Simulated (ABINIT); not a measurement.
ABINIT is run on a sheet of GeSb₂Te₄ (7 atoms in the cell), and the run fails. The aim is a self-consistent single point with DFT, PBE, plane waves, PAW (JTH v2.0 PBE PAW).

Cell that was meant: a = 4.2700 Å, b = 4.2700 Å, c = 25.0672 Å, α = 90.00°, β = 90.00°, γ = 120.00°.

Part of the input:

```
         4.2699997262    0.0000000635    0.0000000000
        -2.1349999181    3.6979282053    0.0000000000
         0.0000000000    0.0000000000   25.0671740000
natoms 7
ntypat 3
znucl 32 51 52
typat 1 2 2 3 3 3 3
```

Output, abridged:

```
             HAVE_FC_GAMMA            HAVE_FC_GETENV   HAVE_FC_IEEE_ARITHMETIC

   HAVE_FC_IEEE_EXCEPTIONS          HAVE_FC_INT_QUAD             HAVE_FC_IOMSG

     HAVE_FC_ISO_C_BINDING  HAVE_FC_ISO_FORTRAN_2008        HAVE_FC_LONG_LINES

        HAVE_FC_MOVE_ALLOC  HAVE_FC_ON_THE_FLY_SHAPE           HAVE_FC_PRIVATE

         HAVE_FC_PROTECTED           HAVE_FC_SHIFTLR         HAVE_FC_STREAM_IO

            HAVE_FC_SYSTEM                HAVE_FFTW3          HAVE_FORTRAN2003

                 HAVE_HDF5             HAVE_HDF5_MPI        HAVE_LIBPAW_ABINIT

      HAVE_LIBTETRA_ABINIT                HAVE_LIBXC                  HAVE_MPI

                 HAVE_MPI2         HAVE_MPI2_INPLACE       HAVE_MPI_IALLGATHER

       HAVE_MPI_IALLREDUCE        HAVE_MPI_IALLTOALL       HAVE_MPI_IALLTOALLV

           HAVE_MPI_IBCAST         HAVE_MPI_IGATHERV        HAVE_MPI_INTEGER16

               HAVE_MPI_IO HAVE_MPI_TYPE_CREATE_S...               HAVE_NETCDF

       HAVE_NETCDF_FORTRAN   HAVE_NETCDF_FORTRAN_MPI           HAVE_NETCDF_MPI

             HAVE_OS_LINUX         HAVE_TIMER_ABINIT
 ++++++++++++++++++++++++++++++++++++++++++++++++++++++++++++++++++++++++++++++

 Netcdf library supports MPI-IO
-instrng: 38 lines of input have been read from file run.abi

--- !ERROR
src_file: m_invars1.F90
src_line: 319
mpi_rank: 0
message: |
    Input natom must be defined, but was absent for dataset 0
    Action: check the input file.
...

 abinit_abort: decision taken to exit. Check above messages for more info
Abort(13) on node 0 (rank 0 in comm 0): application called MPI_Abort(MPI_COMM_WORLD, 13) - process 0

--- !ERROR
src_file: m_invars1.F90
src_line: 319
mpi_rank: 0
message: |
    Input natom must be defined, but was absent for dataset 0
    Action: check the input file.
...
```

**Question.** Read the log: what does the program object to, and what is the fix?

**Answer.** The program objects that `natom`, the number of atoms, is missing. The input gives it as `natoms`, which is not ABINIT's name for the key. To fix it, write `natom 7`. The program stopped before any SCF iteration.

The sound input it was made from differs as follows (other fixes are possible):
```diff
-natoms 7
+natom 7
```

With that input, the run converged in 20 iterations: free energy E − TS -8003.39 eV; top of the valence band (on the code's own zero) -3.39 eV; gap on the k-point mesh 0.88 eV; pressure averaged over the cell with its vacuum 0.16 GPa; largest force (vector length) 0.780 eV/Å (DFT, PBE, plane waves, PAW (JTH v2.0 PBE PAW)).

On the sound input: the starting cell was generated: these elements placed on a structure prototype, without a prior relaxation; it need not be a known phase or ordering of this composition. Spin-orbit coupling is off.
